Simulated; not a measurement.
## Mg2Sn: biaxial strain +0.42 %, plane normal [111], relaxed out of plane

Base system: Mg$_{2}$Sn (space group Fm-3m, No. 225; a = 6.7471 Å; relaxed with 0.1 eV smearing). Axes: x, y, z lie along the cube axes.

It is then changed as follows: biaxial strain +0.42 %, plane normal [111], relaxed out of plane (Cartesian); in-plane vectors clamped, the third vector and the atoms free.

Computed with Kohn–Sham DFT with the PBEsol functional, run with PAW and 420 eV plane waves, spin-orbit coupling left out. Γ-centred 15×15×15 mesh, Fermi–Dirac width 0.1 eV.

The volume per atom increases by 0.15 Å³ (25.60 Å³ → 25.75 Å³) and the space group changes from Fm-3m (No. 225) to R-3m (No. 166). The energy stays essentially unchanged and the pressure (mean of the normal stresses, compression positive) goes from zero to -0.3 GPa. The band gap remains zero and the out-of-plane strain amounts to -0.24 %. The mean in-plane stress (compression positive) is -0.4 GPa.

Final structure (turned so that z lies along the plane normal):

```xyz
3
Lattice="4.7910 0.0000 0.0000 2.3955 4.1491 0.0000 2.3955 -1.3830 3.8863" Properties=species:S:1:pos:R:3 pbc="T T T"
Mg     4.7910     0.0000     2.9196
Mg     4.7910     2.7661     0.9667
Sn     0.0000     0.0000     0.0000
```

Whether these cells are dynamically stable was not tested.
